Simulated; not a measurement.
```yaml
crystal:
  lattice:
    - [3.11818, 0.00000, 0.00000]
    - [-1.55909, 2.70043, 0.00000]
    - [0.00000, 0.00000, 45.59520]
  atoms:
    - { symbol: Al, position: [0.00000, 0.00000, 0.99997] }
    - { symbol: N, position: [0.00000, 0.00000, 0.04169] }
    - { symbol: Al, position: [0.66667, 0.33333, 0.05523] }
    - { symbol: N, position: [0.66667, 0.33333, 0.09718] }
    - { symbol: Al, position: [0.33333, 0.66667, 0.11095] }
    - { symbol: N, position: [0.33333, 0.66667, 0.15289] }
    - { symbol: Al, position: [0.00000, 0.00000, 0.16665] }
    - { symbol: N, position: [0.00000, 0.00000, 0.20859] }
    - { symbol: Al, position: [0.66667, 0.33333, 0.22234] }
    - { symbol: N, position: [0.66667, 0.33333, 0.26406] }
    - { symbol: Al, position: [0.00000, 0.00000, 0.27759] }
    - { symbol: N, position: [0.00000, 0.00000, 0.31954] }
    - { symbol: Al, position: [0.33333, 0.66667, 0.33331] }
    - { symbol: N, position: [0.33333, 0.66667, 0.37502] }
    - { symbol: Al, position: [0.00000, 0.00000, 0.38856] }
    - { symbol: N, position: [0.00000, 0.00000, 0.43051] }
    - { symbol: Al, position: [0.66667, 0.33333, 0.44428] }
    - { symbol: N, position: [0.66667, 0.33333, 0.48622] }
    - { symbol: Al, position: [0.33333, 0.66667, 0.49998] }
    - { symbol: N, position: [0.33333, 0.66667, 0.54192] }
    - { symbol: Al, position: [0.00000, 0.00000, 0.55567] }
    - { symbol: N, position: [0.00000, 0.00000, 0.59739] }
    - { symbol: Al, position: [0.33333, 0.66667, 0.61093] }
    - { symbol: N, position: [0.33333, 0.66667, 0.65287] }
    - { symbol: Al, position: [0.66667, 0.33333, 0.66664] }
    - { symbol: N, position: [0.66667, 0.33333, 0.70835] }
    - { symbol: Al, position: [0.33333, 0.66667, 0.72189] }
    - { symbol: N, position: [0.33333, 0.66667, 0.76384] }
    - { symbol: Al, position: [0.00000, 0.00000, 0.77761] }
    - { symbol: N, position: [0.00000, 0.00000, 0.81956] }
    - { symbol: Al, position: [0.66667, 0.33333, 0.83331] }
    - { symbol: N, position: [0.66667, 0.33333, 0.87525] }
    - { symbol: Al, position: [0.33333, 0.66667, 0.88901] }
    - { symbol: N, position: [0.33333, 0.66667, 0.93072] }
    - { symbol: Al, position: [0.66667, 0.33333, 0.94426] }
    - { symbol: N, position: [0.66667, 0.33333, 0.98621] }
```

Calculation: PBE (plane waves to 420 eV, PAW). No spin–orbit coupling; PBE gaps are too small against experiment. Its k-point mesh 9×9×1, Fermi–Dirac width 0.01 eV.

Problem. Which polytype is this, and how does it compare with the cubic form?

Solution. AlN 18R (hccchc), stacking ACBACABACBABCBACBC, hexagonality 33 %, space group R3m (a stacking that need not occur in nature); -6.7 meV/atom against 3C, layer spacing over a = 0.8124 (ideal 0.8165).
